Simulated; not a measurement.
The parent structure is an 8-atom supercell of GaP in the zinc blende structure (space group F-43m, No. 216; a = 5.5064 Å) at its relaxed geometry.

The values are results of PBE, PAW, 420 eV (scalar-relativistic without spin-orbit coupling), earlier PAW set, not measurements.

One neutral defect a cell, atoms relaxed at fixed cell.

One change was made to it. Results:

| quantity | base | after |
|---|---|---|
| largest displacement of a host atom from its site in the perfect cell | – | 0.50 Å |
| pressure | 0.0 GPa | -3.0 GPa |

### Question
Which of these changes matches the shifts?
A. Ga on a P site (antisite), symmetric start
B. P on a Ga site (antisite)
C. P vacancy
D. Ag on a Ga site

### Answer
C, P vacancy. For comparison, the largest displacement of a host atom from its site in the perfect cell in the other runs: P on a Ga site (antisite) gives 0.01 Å; Ag on a Ga site gives 0.04 Å; Ga on a P site (antisite), symmetric start gives 0.05 Å.

Other magnetic orders, which the real material may have, were not ruled out. The cell is small, so the values are those of an ordered compound at a high defect concentration; dilute-limit values will differ. A case with no gap was solved on a k-mesh chosen for an insulator, which is coarse for it. Defects with a symmetric start kept the site's symmetry and may sit on a saddle; the others started slightly shaken. Starting moments died away, wholly or in part, for P vacancy, P on a Ga site (antisite), Ag on a Ga site and Ga on a P site (antisite); another magnetic solution may exist.
